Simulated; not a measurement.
Base system: SrTe in the rock salt structure (space group Fm-3m, No. 225; a = 6.607 Å). Axes: x, y, z lie along the cube axes.

One thing is altered: tensor shear ε_yz = +0.46 % (engineering shear γ = 0.0092); the atoms relax in the strained cell.

Levels (PAW): PBEsol (420 eV, scalar-relativistic without spin-orbit coupling); r2SCAN (500 eV, scalar-relativistic without spin-orbit coupling); HSE06 (420 eV, no SOC).

At the geometry relaxed with PBEsol, these levels gave the following band gaps, in shuffled order: (a) 2.35 eV, (b) 1.55 eV, (c) 2.03 eV.

Problem. Match each gap to its level.

Solution. (a) HSE06; (b) PBEsol; (c) r2SCAN.

Single points use the geometry relaxed with PBEsol. The hybrid gap comes from the SCF mesh plus the semilocal run's edge points and a few special points and is an upper bound. Spin-orbit coupling, missing from the scalar runs, can matter with Te. Stability against distortions was not tested.
